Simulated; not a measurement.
Structure of liquid or glassy (it is in mid-quench) Si₂₄O₅₆Al₂P₂ (periodic cell): The frame is taken from the quench, at a set temperature of 2537 K (mean kinetic temperature of the ramp that ends there 2610 K), run with the CHGNet potential and a short-range wall. O atoms were pushed apart under 1.9 Å during the dynamics, to hinder bonds among them. The volume is set by the preparation, not predicted. It is a model cell: composition and starting density were chosen by hand, and all elements were melted together. The stretch lasted under a few ps.

```xyz
84
Lattice="10.7555 0.0000 0.0000 0.0000 10.7555 0.0000 0.0000 0.0000 10.7555" Properties=species:S:1:pos:R:3 pbc="T T T"
Si     9.9526     6.9810     6.7529
Si     0.8954     0.8334     5.3789
Si     9.3012     4.2938     7.2757
Si     3.8628    10.3965     9.8742
Si     5.8802     5.6959     4.8967
Si     8.3283     1.3587     7.3331
Si    10.4165     9.6671     7.0271
Si     9.3091     1.7755    10.2148
Si    10.0751     1.9961     3.1436
Si     9.7262    10.3814     1.2771
Si     6.7334     1.8709     3.3300
Si     4.4686     3.7275     3.3621
Si     2.8285     9.3166     4.4573
Si     2.8677     7.3349    10.3295
Si     9.6393     4.6691     0.7595
Si     9.0274     7.7232     2.2978
Si     1.4446     4.1601     2.3056
Si     3.6092     2.1843     5.9968
Si     4.9749     8.1949     6.3178
Si     5.5917     6.5206     9.2388
Si     5.4322     0.2275     7.0493
Si     8.4673     5.8737     8.9479
Si     0.7161     0.0009     9.8672
Si     5.3492     9.9803     2.0781
O     10.1492     1.4580     4.7421
O      4.2365     0.7439     6.1364
O      0.7232     6.6356     6.7535
O      6.7381     0.0352     2.3653
O      9.1404     5.5790     5.9922
O      9.6348     8.3957     6.0915
O      9.1523     5.4825    10.1704
O      1.8610     6.8364     9.2456
O      7.0551     6.5258     9.8482
O      5.2720     4.9569     6.2272
O      4.5797    10.5232     0.7163
O     10.3614     0.6831     2.3416
O      6.8960     0.9986     7.6784
O      7.7769     4.7307     7.9603
O      3.9506     2.5721     4.4886
O      9.2875     3.0592     0.2907
O      8.9239     9.3729     2.3185
O      4.1945     9.5661     3.3870
O      1.9680     2.1037     6.0519
O      8.8032     2.7976     6.8710
O      9.0096     6.7852     1.1324
O      6.7991     2.0909     4.9751
O      0.0284     7.4903     2.7589
O      0.6150     3.0701     3.0898
O      0.4017     4.5371     1.0910
O      4.9143     7.5251     8.0612
O      4.6177    10.3581     8.4930
O      2.0365     7.1235     0.9751
O      4.9980     5.0597     8.7870
O      8.8996     4.5642     2.1813
O      0.5309     9.6892     8.3665
O      0.2348     4.4574     8.1232
O      4.5587     6.5001     0.0385
O      2.4288     8.0943     3.2860
O      4.6540     5.2792     3.8196
O      8.5704     7.0598     3.7362
O      7.1824     4.8496     4.4848
O      4.1870     3.0547     7.2535
O      2.9680     8.9577    10.2139
O      2.9604     5.1378     7.3366
O      0.0947     1.6380     9.9096
O      8.8279     0.4001     0.1193
O      0.0943     9.6849     0.2529
O      2.3698     0.7044     9.7087
O      5.6575     2.8577     2.6691
O      3.1096     3.7551     1.9480
O      1.6304     5.8340     3.1678
O      3.4261     8.4648     5.8196
O      5.8695     9.5439     6.4007
O      5.6013     7.2884     5.1244
O      8.5406     1.9818     8.8444
O      8.3858     2.2278     2.9011
O      9.2500     6.9375     8.1699
O      0.4850    10.1298     5.7514
O      2.3979     0.0292     4.6230
O      9.1607    10.6527     7.1675
Al     1.4758     5.7303     8.0851
Al     8.4531     5.3611     3.6086
P      1.4702     7.2594     2.4271
P      4.3395     4.6156     7.4333
```

All values below come from PBE, scalar-relativistic without spin-orbit coupling (plane waves to 420 eV, PAW). Sampling: the zone centre alone; Fermi-Dirac width 0.1 eV; no spin polarisation.

**Question.** What static pressure (without the ions' kinetic part) does the frame have on this sampling and cutoff?

**Answer.** -0.58 GPa

**Question.** Give the DFT forces beside those of the CHGNet potential, and the mean absolute difference of the components.

**Answer.** 
| atom | Fx | Fy | Fz | Fx CHGNet | Fy CHGNet | Fz CHGNet |
|---|---|---|---|---|---|---|
| Si1 | -0.43 | -2.54 | -3.41 | -0.42 | -1.87 | -3.66 |
| Si2 | 2.82 | 3.43 | -2.21 | 2.55 | 3.38 | -1.52 |
| Si3 | 1.11 | -0.19 | -1.46 | 1.05 | -0.12 | -1.41 |
| Si4 | -4.93 | -0.82 | 2.55 | -4.39 | -0.83 | 2.85 |
| Si5 | -1.01 | -0.77 | -0.81 | -0.92 | -0.57 | -0.76 |
| Si6 | 4.00 | -0.21 | 1.80 | 4.47 | -0.35 | 1.89 |
| Si7 | -3.08 | -1.35 | -0.78 | -2.65 | -1.35 | -1.40 |
| Si8 | -1.83 | 0.53 | -1.93 | -2.00 | 0.66 | -2.03 |
| Si9 | -3.13 | 1.14 | 1.83 | -2.73 | 1.40 | 2.15 |
| Si10 | -1.23 | -0.07 | 0.04 | -1.03 | -0.10 | 0.35 |
| Si11 | 4.62 | -0.71 | 3.20 | 4.43 | -0.97 | 1.87 |
| Si12 | -3.36 | -1.52 | -2.05 | -3.61 | -1.40 | -1.97 |
| Si13 | 4.21 | -3.78 | -2.09 | 4.45 | -3.53 | -2.08 |
| Si14 | 3.25 | 0.10 | 1.80 | 3.49 | 0.55 | 1.79 |
| Si15 | -3.56 | -0.69 | -0.91 | -3.48 | -0.96 | -0.68 |
| Si16 | 2.16 | 0.99 | 3.95 | 2.14 | 1.26 | 4.32 |
| Si17 | 2.94 | 3.60 | -1.20 | 3.14 | 3.46 | -0.89 |
| Si18 | -2.09 | 0.29 | -1.17 | -2.26 | 0.15 | -1.28 |
| Si19 | -0.57 | -0.23 | 2.02 | -0.73 | -0.34 | 2.02 |
| Si20 | -3.08 | 1.28 | 2.93 | -3.09 | 1.56 | 3.10 |
| Si21 | 2.99 | -1.20 | 3.05 | 2.45 | -1.12 | 3.40 |
| Si22 | -7.71 | 0.95 | -0.31 | -7.92 | 0.76 | -0.57 |
| Si23 | 2.34 | 1.33 | -2.47 | 2.32 | 1.59 | -2.54 |
| Si24 | -3.00 | 1.77 | 2.44 | -3.02 | 0.31 | 2.32 |
| O25 | 3.40 | -0.15 | 0.54 | 3.42 | -0.01 | 0.38 |
| O26 | 1.15 | -0.76 | 1.09 | 1.53 | -0.61 | 1.24 |
| O27 | 1.55 | 0.55 | 0.32 | 1.58 | 0.39 | 0.40 |
| O28 | -2.04 | 1.09 | 1.13 | -1.79 | 2.12 | 1.67 |
| O29 | 2.05 | -0.72 | 1.41 | 2.09 | -0.78 | 1.58 |
| O30 | 0.76 | 1.39 | 1.77 | 0.65 | 1.06 | 2.16 |
| O31 | 4.84 | -4.35 | 4.77 | 5.01 | -4.30 | 4.75 |
| O32 | 0.53 | -0.11 | 0.73 | 0.69 | -0.08 | 0.74 |
| O33 | 0.76 | 0.24 | -2.46 | 0.52 | 0.23 | -2.62 |
| O34 | -0.51 | -0.11 | 2.05 | -0.62 | -0.20 | 2.24 |
| O35 | 0.41 | -0.38 | -1.11 | 0.22 | 0.14 | -1.76 |
| O36 | 1.58 | -1.41 | -1.95 | 1.50 | -1.59 | -2.37 |
| O37 | -8.98 | -2.88 | -1.82 | -9.36 | -2.98 | -2.27 |
| O38 | 2.39 | 0.81 | 1.05 | 2.37 | 1.06 | 1.52 |
| O39 | 0.29 | 2.82 | -1.38 | 0.54 | 2.97 | -1.48 |
| O40 | -0.58 | 3.28 | 2.04 | -0.77 | 3.45 | 1.94 |
| O41 | 0.49 | -0.54 | -1.55 | 0.56 | -0.90 | -1.65 |
| O42 | 3.50 | 1.49 | -2.40 | 3.31 | 1.41 | -2.06 |
| O43 | -2.58 | -1.94 | -0.23 | -2.63 | -2.10 | -0.19 |
| O44 | 2.12 | 2.02 | -4.11 | 2.12 | 1.65 | -4.17 |
| O45 | -0.60 | -0.23 | -2.06 | -0.49 | -0.61 | -2.54 |
| O46 | -0.95 | -1.88 | -2.23 | -0.82 | -1.90 | -1.81 |
| O47 | -0.42 | 2.21 | -1.00 | -0.36 | 2.37 | -1.43 |
| O48 | -1.54 | -1.80 | 1.23 | -1.71 | -1.94 | 1.18 |
| O49 | 4.33 | 0.61 | -0.06 | 4.13 | 0.81 | -0.20 |
| O50 | 1.03 | 0.24 | -2.22 | 1.16 | 0.08 | -2.12 |
| O51 | 1.62 | 1.46 | -0.98 | 1.59 | 1.50 | -1.03 |
| O52 | -1.15 | 0.25 | 2.16 | -1.41 | 0.21 | 2.26 |
| O53 | -0.35 | -2.86 | -1.99 | -0.32 | -2.83 | -2.15 |
| O54 | -0.35 | 0.12 | 1.50 | -0.57 | 0.74 | 1.25 |
| O55 | 0.41 | 1.38 | 2.35 | 0.30 | 1.20 | 2.46 |
| O56 | -3.93 | -0.91 | -1.38 | -4.18 | -0.97 | -1.32 |
| O57 | -1.99 | 2.79 | -3.93 | -2.14 | 2.69 | -4.00 |
| O58 | -0.74 | 1.79 | 1.32 | -1.06 | 1.73 | 1.08 |
| O59 | 0.62 | -0.85 | -0.35 | 0.49 | -1.11 | -0.43 |
| O60 | -0.75 | 1.16 | -0.89 | -0.91 | 1.03 | -1.05 |
| O61 | -3.29 | 0.15 | 1.31 | -3.19 | 0.30 | 1.15 |
| O62 | 0.66 | 0.43 | 1.14 | 0.71 | 0.27 | 1.04 |
| O63 | 1.67 | 1.00 | -0.76 | 1.52 | 0.77 | -0.84 |
| O64 | -0.76 | 0.58 | -0.38 | -0.57 | 0.66 | -0.33 |
| O65 | 3.69 | -4.41 | -0.82 | 3.90 | -4.58 | -0.92 |
| O66 | -0.80 | -1.61 | 2.05 | -0.79 | -1.55 | 2.08 |
| O67 | 1.01 | 1.24 | 0.22 | 0.99 | 1.23 | 0.14 |
| O68 | 0.85 | -3.20 | 0.99 | 0.69 | -3.34 | 1.06 |
| O69 | -0.37 | 0.70 | -1.51 | -0.32 | 0.75 | -1.45 |
| O70 | -0.80 | 0.43 | 3.18 | -0.71 | 0.44 | 3.28 |
| O71 | 0.24 | -2.65 | -1.85 | 0.36 | -2.91 | -2.09 |
| O72 | -0.70 | 1.13 | -0.89 | -0.78 | 1.05 | -0.91 |
| O73 | 0.10 | 0.00 | 0.00 | 0.35 | 0.06 | -0.07 |
| O74 | 1.18 | -0.75 | 0.49 | 1.28 | -0.87 | 0.52 |
| O75 | 0.32 | -0.87 | 2.12 | 0.60 | -0.85 | 2.42 |
| O76 | 0.33 | -0.64 | 0.28 | 0.21 | -0.53 | 0.41 |
| O77 | 0.49 | 2.73 | 0.35 | 0.46 | 2.48 | 0.58 |
| O78 | 0.69 | -0.63 | 0.68 | 0.85 | -0.65 | 0.81 |
| O79 | -3.08 | 2.79 | -0.40 | -3.44 | 2.94 | -0.50 |
| O80 | -1.29 | 2.70 | 0.07 | -1.64 | 2.94 | 0.07 |
| Al81 | -2.25 | -0.97 | -2.79 | -1.89 | -1.02 | -2.67 |
| Al82 | 2.10 | 0.93 | -0.77 | 2.26 | 0.66 | -0.61 |
| P83 | 0.52 | -3.83 | 1.47 | 0.70 | -3.63 | 1.84 |
| P84 | 1.70 | -0.35 | -0.35 | 1.60 | -0.13 | -0.51 |
(forces in eV/Å)
Mean absolute difference 0.185 eV/Å against an r.m.s. DFT component of 2.06 eV/Å.
